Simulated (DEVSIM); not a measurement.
System: Ti/ZrO2/p-Ge capacitor, at 300 K.

```tsv
layer (left to right)	material	thickness (nm)	Na (cm⁻³)
1	ZrO2	6.10	-
2	Ge	4200	2e16
```

Metal gate on the left, work function 4.33 eV. Fixed charge at the semiconductor interface 1.4e12 cm⁻² (in units of +e); interface traps 4.1e11 cm⁻² eV⁻¹, uniform in energy, neutral level at 0.3 of the gap above the valence band.

This is a model device: material constants are rounded textbook-type values typed into the input, and sizes, dopings and lifetimes were drawn at random. Values at 300 K.

| parameter | ZrO2 | Ge |
|---|---|---|
| gap (eV) | 5.7 | 0.664 |
| affinity (eV) | 2.6 | 4 |
| permittivity | 25 | 16 |
| Nc (cm⁻³) | - | 1.04e19 |
| Nv (cm⁻³) | - | 6e18 |

Simulated with DEVSIM: 1D Poisson equation in equilibrium, Boltzmann statistics, complete ionisation; no quantum confinement or tunnelling. Metal contacts follow the ideal Schottky-Mott rule: no Fermi-level pinning, no interface dipoles.

The interface trap density was swept, all else fixed.

```tsv
interface trap density (cm^-2 eV^-1)	minimum of the low-frequency capacitance (μF/cm²)	threshold voltage (band bending 2φF) (V)
0	0.0969	0.12
1e10	0.0984	0.12
1e11	0.112	0.12
3e11	0.142	0.13
4.1e11	0.158	0.13
1e12	0.242	0.14
2e12	0.377	0.15
```

From the first row to the last the minimum of the low-frequency capacitance goes from 0.0969 to 0.377. From the first row to the last the threshold voltage (band bending 2φF) goes from 0.12 to 0.15.
